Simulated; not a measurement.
Ca₂ZnN₂ (I4/mmm, No. 139)

Level of theory: LDA (PAW).

Settings: plane-wave cutoff 520 eV, 14×14×14 k mesh, Fermi–Dirac smearing 0.01 eV, scalar-relativistic PAW data made under PBE.

Cell (measured lattice):

```cif
data_Ca4N4Zn2
_chemical_formula_sum 'Zn2 Ca4 N4'
_space_group_name_H-M_alt 'I4/mmm'
_space_group_IT_number 139
_space_group_name_Hall '-I 4 2'
_cell_length_a 3.58350
_cell_length_b 3.58350
_cell_length_c 12.65830
_cell_angle_alpha 90.000
_cell_angle_beta 90.000
_cell_angle_gamma 90.000
loop_
_atom_site_label
_atom_site_type_symbol
_atom_site_symmetry_multiplicity
_atom_site_Wyckoff_symbol
_atom_site_fract_x
_atom_site_fract_y
_atom_site_fract_z
_atom_site_occupancy
Zn1 Zn 2 a 0.00000 0.00000 0.00000 1
Ca1 Ca 4 e 0.00000 0.00000 0.33600 1
N1 N 4 e 0.00000 0.00000 0.14550 1
```
(The calculation used a cell of 5 atoms; values per cell refer to that cell.)

For Ca₂ZnN₂ (I4/mmm, No. 139), the band gap comes out as 0.71 eV (indirect). The smallest direct gap on the k points sampled is 0.94 eV.

Measured, for comparison: band gap 1.6 eV (temperature not stated, not corrected to a static lattice; as tabulated in Kumar and Gautam (2023), arXiv:2209.12458). Computed (rounded) less measured: band gap -0.89 eV.

Note: cell and atoms aren't relaxed at this level (largest force component 0.30 eV/Å, pressure -6.9 GPa).

The computed numbers hold no vibrational or temperature effects.
